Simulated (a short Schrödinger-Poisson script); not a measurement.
Structure: gated Al0.25Ga0.75N/GaN polarisation-induced gas, at 300 K.

```
layer       material  thickness (nm)  Na (cm⁻³)
-----  -------------  --------------  ---------
1      Al0.25Ga0.75N              10          -
2                GaN            6000       2e14
```

The device is made up for the run: typed textbook-type constants, with dimensions and the other settings drawn at random. Al0.25Ga0.75N: permittivity 9.35, conduction-band edge (eV) 0.336, gap (eV) 3.91, electron mass (mₑ) 0.23, Nv at 300 K (cm⁻³) 4.6e19. GaN: permittivity 9.5, conduction-band edge (eV) 0, gap (eV) 3.43, Nv at 300 K (cm⁻³) 4.6e19.

Channel valleys (confinement mass, in-plane density-of-states mass, number): Γ 0.2, 0.2, 1. At the gate the conduction-band edge of layer 1 lies 1.17 eV − eVg above the Fermi level of the channel; the field vanishes at the back. Sheet of polarisation charge: +1.2e13 e/cm² at 10 nm from the gate. The barrier under the gate holds no holes. Gaps are held at their typed values at every temperature. Mesh 0.08 nm at interfaces.

From a short Schrödinger-Poisson script (our own, NumPy): 1D Poisson equation in equilibrium, electrons quantum, Hartree (BenDaniel-Duke, 40 states a valley, the channel's in-plane mass for all, wave functions free to enter the barrier), parabolic valleys, classical holes, full ionisation, no traps, pinning or gate leakage.

The same stack at other levels of the model or other numerical settings:

```tsv
run	sheet density of all electrons at Vg = 0.5 V (cm⁻²)	sheet density of all electrons at Vg = -1 V (cm⁻²)	capacitance at Vg = 0.5 V (μF/cm²)	centroid of the channel electrons at Vg = 0.5 V (nm)	rough cost against the base
base	8.67e12	1.91e12	0.760	2.54	about 1
electrons treated as classical, Boltzmann	9.48e12	2.15e12	0.802	1.22	0.03
electrons treated as classical, Fermi-Dirac	8.72e12	2.05e12	0.731	2.20	0.1
electrons treated as quantum, Hartree plus LDA exchange-correlation	8.87e12	2.01e12	0.766	2.28	2
mesh six times as coarse	8.67e12	1.91e12	0.760	2.47	0.3
one subband a valley	8.61e12	1.88e12	0.753	1.71	0.6
```

The classical rows ignore confinement, and Boltzmann statistics overrate the density once the band edge passes the Fermi level.
